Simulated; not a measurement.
Structures of equal composition on the (111)A surface of zinc-blende GaSb (Ga plane on top): 2x2 In adatom at H3; 2x2 In adatom at T4. The slabs share one bottom face, and each structure is named by its start. These are constructed structures in small cells; real faces may alloy, dewet or reconstruct in larger ones, and not all known structures of the face are among them. Slabs of about 15 Å with all that they carry, Fermi-Dirac smearing of 0.025 eV. Bottom of the slabs: H caps. Relaxed from the named starts with such symmetry as they have, on meshes of like density; energies extrapolated to zero smearing; no spin-orbit coupling, no U. Spin-polarised runs, if any, are marked in brackets, and their order is one that fits the cell; the others ran without spin.

Host crystal: zinc-blende GaSb, a metal or without a clear band gap (PBE, scalar-relativistic without spin-orbit coupling).

Calculation: PBE (plane waves to 420 eV, PAW).

### Question
Put the candidates in order of energy per 1x1 cell, lowest first, for PBE.

### Answer
2x2 In adatom at H3 (0.000 eV, no gap over 0.04 eV on the mesh), 2x2 In adatom at T4 (0.012 eV, no gap over 0.04 eV on the mesh)
